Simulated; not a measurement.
The parent structure is SrO in the rock salt structure (space group Fm-3m, No. 225).

```yaml
crystal:
  lattice:
    - [0.00000, 2.59750, 2.59750]
    - [2.59750, 0.00000, 2.59750]
    - [2.59750, 2.59750, 0.00000]
  atoms:
    - { symbol: O, position: [0.00000, 0.00000, 0.00000] }
    - { symbol: Sr, position: [0.50000, 0.50000, 0.50000] }
```

Level of theory: Kohn–Sham DFT with the PBE functional, run with PAW and 420 eV plane waves, no spin-orbit coupling.

Before the change:

The lattice parameter a comes out as 5.195 Å. The valley order is X along ⟨100⟩ 3.33 eV; Γ 3.79 eV.

Now apply this change: a hydrostatic pressure of 0.7 GPa.

Q: Estimate the effect on the lattice parameter a and valley order.

A: The lattice parameter a shrinks by 0.014 Å, from 5.195 Å to 5.181 Å; the valley order (the lowest conduction-band minima on the path, energy above the VBM, named in the base's zone) goes from X along ⟨100⟩ 3.33 eV; Γ 3.79 eV to X along ⟨100⟩ 3.32 eV; Γ 3.85 eV.

The levels belong to the bands next to the band gap. Load acts through the strain it causes; cell and atoms are relaxed under it. Stability against distortions was not tested.
